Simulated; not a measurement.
# 4 layers of PtSe2, started at antiparallel, shifted by (2/3,1/3) (PtSe2 octahedral (1T); facing atoms over hollows or bridges)

Values marked by level come from PBE+D3(BJ) (plane waves to 420 eV, PAW); PBE+D3(BJ) with spin-orbit coupling (plane waves to 420 eV, PAW). Geometries and values that name no level are of the first. Values not marked SOC have no spin–orbit coupling; PBE gaps are too small against experiment. Its k-point mesh 9×9×1, Fermi–Dirac width 0.01 eV. A dipole correction is on.

| Item | Result |
|---|---|
| gap between facing atomic planes | 2.67, 2.65, 2.66 Å |
| step of the vacuum level across the stack (top less bottom) | +0.31 eV |
| PBE gap over the mesh and listed points off it | 0.22 eV, indirect (lowest direct gap 0.70 eV) |
| valence and conduction edges under the vacuum level of the lower face | 4.62 and 4.39 eV |
| PBE+SOC gap at the same geometry | 0.18 eV |

```xyz
12
Lattice="3.7067 0.0000 0.0000 -1.8534 3.2101 0.0000 0.0000 0.0000 37.7800" Properties=species:S:1:pos:R:3 pbc="T T T"
Se     1.8534     1.0700     9.6111
Pt     0.0000     0.0000    10.9396
Se     0.0000     2.1401    12.2594
Se     0.0000     0.0000    14.9291
Pt     1.8534     1.0700    16.2448
Se     0.0000     2.1401    17.5687
Se     1.8534     1.0700    20.2213
Pt     0.0000     0.0000    21.5360
Se     0.0000     2.1401    22.8611
Se     0.0000     0.0000    25.5180
Pt     1.8534     1.0700    26.8305
Se     0.0000     2.1401    28.1604
```
